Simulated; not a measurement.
Short convergence ladders for ZrC (I4mm, 2 atoms in the cell)

```yaml
crystal:
  lattice:
    - [0.00000, 2.35705, 2.35705]
    - [2.35705, 0.00000, 2.35705]
    - [2.35705, 2.35705, 0.00000]
  atoms:
    - { symbol: Zr, position: [0.01061, 0.01061, 0.98939] }
    - { symbol: C, position: [0.50000, 0.50000, 0.50000] }
```

Base method: PBE (plane waves, PAW).

Base settings: basis.ecutwfc = 420 eV; kpoints.mp_grid.grid = 12 12 12; hamiltonian.xc = pbe; hamiltonian.pseudopotentials = {kind: paw} (the program's default PAW files); scf.occupations.method = fermi_dirac; scf.occupations.width = 0.1 eV.

The count of work is k-points × plane waves × bands × iterations; it is no time. 

**The width of Fermi-Dirac smearing**

In this ladder: kpoints.mp_grid.grid = 20 20 20.

Narrow widths need finer meshes than wide ones, so the last steps can hold mesh noise.

Only quantities that move along the ladder and can be compared are tabulated; pressure and forces are left out, as mesh noise rules them at narrow widths.

| scf.occupations.width | free energy less the last step's (meV/atom) | energy extrapolated to zero width less the last step's (meV/atom) |
|---|---|---|
| 1 eV | -551.09 | 142.69 |
| 0.5 eV | -92.66 | 25.12 |
| 0.3 eV | -26.22 | 4.41 |
| 0.2 eV | -10.15 | 1.04 |
| 0.1 eV | -1.87 | 0.08 |
| 0.05 eV | 0.00 | 0.00 |

Widest scf.occupations.width that holds the energy extrapolated to zero width within 2 meV/atom of the last step, with all finer ones: 0.2 eV; the step before is off by 4.4 meV/atom.

Widest scf.occupations.width that holds the free energy within 5 meV/atom of the last step, with all finer ones: 0.1 eV; the step before is off by 10 meV/atom.

The extrapolation to zero width removes most of the smearing's effect on the energy.

**The width of Methfessel-Paxton smearing**

In this ladder: kpoints.mp_grid.grid = 20 20 20; scf.occupations.method = methfessel_paxton.

Narrow widths need finer meshes than wide ones, so the last steps can hold mesh noise.

Only quantities that move along the ladder and can be compared are tabulated; pressure and forces are left out, as mesh noise rules them at narrow widths.

```csv
scf.occupations.width,free energy less the last step's (meV/atom)
1 eV,9.23
0.5 eV,0.80
0.3 eV,0.13
0.2 eV,0.04
0.1 eV,0.02
0.05 eV,0.00
```

Widest scf.occupations.width that holds the free energy within 5 meV/atom of the last step, with all finer ones: 0.5 eV; the step before is off by 9.2 meV/atom.

**The mesh under tetrahedron occupations**

In this ladder: scf.occupations.method = tetrahedron; scf.occupations.width = default.

Only quantities that move along the ladder and can be compared are tabulated.

| kpoints.mp_grid.grid | free energy less the last step's (meV/atom) | pressure (GPa) | largest difference of a force vector from the last step's (eV/Å) | count of work / last |
|---|---|---|---|---|
| 5 5 5 | 25.45 | -0.25 | 0.335 | 0.014 |
| 6 6 6 | 10.50 | -0.47 | 0.159 | 0.023 |
| 8 8 8 | 3.16 | -0.58 | 0.070 | 0.045 |
| 10 10 10 | 1.43 | -0.56 | 0.039 | 0.062 |
| 12 12 12 | 0.35 | -0.58 | 0.028 | 0.099 |
| 15 15 15 | 0.08 | -0.58 | 0.014 | 0.18 |
| 18 18 18 | 0.14 | -0.58 | 0.007 | 0.29 |
| 23 23 23 | -0.01 | -0.58 | 0.003 | 0.57 |
| 28 28 28 | 0.00 | -0.57 | 0.000 | 1.0 |

Coarsest kpoints.mp_grid.grid that holds the free energy within 0.5 meV/atom of the last step, with all finer ones: 12 12 12, at 0.099 of the last step's count of work; the step before is off by 1.4 meV/atom.

Coarsest kpoints.mp_grid.grid that holds the pressure within 0.05 GPa of the last step, with all finer ones: 8 8 8, at 0.045 of the last step's count of work; the step before is off by 0.10 GPa.

Coarsest kpoints.mp_grid.grid that holds the forces within 0.01 eV/Å of the last step, with all finer ones: 18 18 18, at 0.29 of the last step's count of work; the step before is off by 0.014 eV/Å.

On the base run: the starting cell has typed, rounded lattice constants, without a prior relaxation at this level. Its lattice was rescaled by up to half a per cent. One atom was moved a little off its site on purpose. The program's pressure includes its estimate of the finite-basis (Pulay) stress.

Left out of this page: 4 runs of the series outside the window shown, repeating another row's setting, or not comparable.

Keys are those of the program.
